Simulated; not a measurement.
## Effective masses and thermopower of ZnO (F-43m)

```yaml
crystal:
  lattice:
    - [0.00000, 2.25014, 2.25014]
    - [2.25014, 0.00000, 2.25014]
    - [2.25014, 2.25014, 0.00000]
  atoms:
    - { symbol: Zn, position: [0.00000, 0.00000, 0.00000] }
    - { symbol: O, position: [0.75000, 0.75000, 0.75000] }
```

All values below come from PBEsol with spin-orbit coupling, rigid bands (plane waves, PAW). Condition of this run: hydrostatic pressure 5 GPa (the target of the relaxation). Geometry: cell and atoms relaxed with PBEsol, then loaded as said.

- band gap = 0.61 eV
- electron conductivity mass (300 K, dilute) = 0.146 mₑ
- hole conductivity mass (300 K, dilute) = 1.75 mₑ
- effective density of states N_c (300 K) = 1.3e18 cm⁻³
- effective density of states N_v (300 K) = 7.8e19 cm⁻³
- density-of-states mass, electrons = 0.139 mₑ
- density-of-states mass, holes = 2.1 mₑ
- Seebeck coefficient, n-type 1e19 cm⁻³, 300 K = -88 μV/K
- best n-type power factor at 300 K for τ = 10 fs (best axis; densities from 1e16 to 1e21 cm⁻³ tried, whether or not they can be reached) = 1.36 μW/(cm·K²) at 3e18 cm⁻³
- Seebeck coefficient, p-type 1e19 cm⁻³, 300 K = 462 μV/K

Rigid bands; masses and Seebeck coefficients take one relaxation time τ for all states and one kind of carrier; polarons and phonon drag are left out.
